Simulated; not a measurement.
Starting structure for a constructed model of the (0001) surface of hcp Co, ferromagnetic, from a spin-polarised start, a pseudomorphic layer of V in the host's stacking (bottom of the slab: a bare face, its two planes held).

```yaml
crystal:
  lattice:
    - [2.49292, 0.00000, 0.00000]
    - [-1.24646, 2.15893, 0.00000]
    - [0.00000, 0.00000, 29.00000]
  atoms:
    - { symbol: Co, position: [0.66667, 0.33333, 0.28257] }
    - { symbol: Co, position: [0.33333, 0.66667, 0.35210] }
    - { symbol: Co, position: [0.66667, 0.33333, 0.42163] }
    - { symbol: Co, position: [0.33333, 0.66667, 0.49116] }
    - { symbol: Co, position: [0.66667, 0.33333, 0.56069] }
    - { symbol: Co, position: [0.33333, 0.66667, 0.63021] }
    - { symbol: V, position: [0.66667, 0.33333, 0.71743] }
```

Computed with PBE (plane waves to 420 eV, PAW).

Set-up: 7 atoms, 12.6 Å thick at the start with caps and adatoms (thin: gaps and levels are the slab's own); mesh 17x17x1; 0.1 eV smearing; dipole correction on; 2 atoms held, the rest relaxed; start symmetry kept, larger cells not searched; spin-polarised, no spin-orbit, no U. Held atoms (counted from 1): 1, 2.

Task: Which atoms move most when this structure relaxes, how far, and what energy is gained?

Result: the energy falls by 0.25 eV. In PBE it is, or lies within 0.01 eV a 1x1 cell of, the lowest of the 2 structures of its composition computed so far; subsurface sites and larger cells were not tried. Moves over a fifth of the largest (Å, atoms counted from 1):

```tsv
atom	Δx	Δy	Δz
V7	0.00	0.00	-0.41
```

Path of the relaxation:

```json
[
 {"step": "1", "E − E_final (eV)": "0.254", "largest force component (eV/Å)": "1.000"},
 {"step": "2", "E − E_final (eV)": "0.050", "largest force component (eV/Å)": "0.538"},
 {"step": "3", "E − E_final (eV)": "0.003", "largest force component (eV/Å)": "0.173"},
 {"step": "4", "E − E_final (eV)": "0.000", "largest force component (eV/Å)": "0.053"},
 {"step": "5", "E − E_final (eV)": "0.000", "largest force component (eV/Å)": "0.003"}
]
```
